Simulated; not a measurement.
# A computed series for hypothetical diamond Cr: thickness series

Start from Cr in the diamond structure (space group Fd-3m, No. 227; a = 5.008 Å; non-magnetic; a hypothetical phase, not in the database extracts checked). Axes: x, y, z lie along the cube axes.

Free-standing slabs (2 atom(s) a layer) normal to [110] with 15 Å of vacuum; in-plane cell held at bulk, atomic positions relaxed.

Method: Kohn–Sham DFT with the PBEsol functional, run with PAW and 420 eV plane waves, no SOC.

Notes on the quantities. layer's space group: with vacuum.

```tsv
case	thickness between the outermost nuclei	layer's space group	shortest interatomic distance
base	–	–	2.169 Å
1 layer	–	Pmma (No. 51)	2.156 Å
2 layers	1.61 Å	Pmna (No. 53)	2.087 Å
3 layers	2.39 Å	Pmma (No. 51)	2.248 Å
4 layers	5.77 Å	Pmna (No. 53)	1.641 Å
5 layers	7.00 Å	Pmma (No. 51)	1.719 Å
6 layers	7.56 Å	Pmna (No. 53)	1.691 Å
7 layers	9.36 Å	Pmma (No. 51)	1.716 Å
```

No phonon test of stability was made. Starting moments died away, wholly or in part, for the base; another magnetic solution may exist. All final runs are without spin polarisation, and for the slabs no magnetic state was tried. Thin Cr layers are likely to be magnetic, so the slabs' thicknesses and short Cr–Cr distances hold for the imposed non-magnetic state only.
